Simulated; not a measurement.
Results of r²SCAN (plane waves, PAW) for SiS₂ (I-42d, No. 122, 6 atoms in the cell; start COD 1528804; the formula has other measured phases).

Settings: plane-wave cutoff 560 eV, 10×10×10 k mesh, Fermi–Dirac smearing 0.01 eV, scalar-relativistic PAW data made under PBE.

Cell (relaxed at this level):

```xyz
6
Lattice="-2.7769 2.7769 4.3496 2.7769 -2.7769 4.3496 2.7769 2.7769 -4.3496" Properties=species:S:1:pos:R:3 pbc="T T T"
S      1.2091     1.3885     1.0874
S     -1.3885     1.5678     3.2622
S      1.5678     1.3885     5.4370
S      4.1654     1.2091    -1.0874
Si     0.0000     0.0000     0.0000
Si     0.0000     2.7769     2.1748
```

Question: Estimate the band gap and smallest direct gap on the k points sampled that the calculation returns.

Answer: 
* **band gap**: 3.53 eV (indirect)
* **smallest direct gap on the k points sampled**: 3.70 eV

Note: the relaxation could not lower the start's symmetry, so a distorted cell can lie lower.

Static lattice: no zero-point or thermal effects.
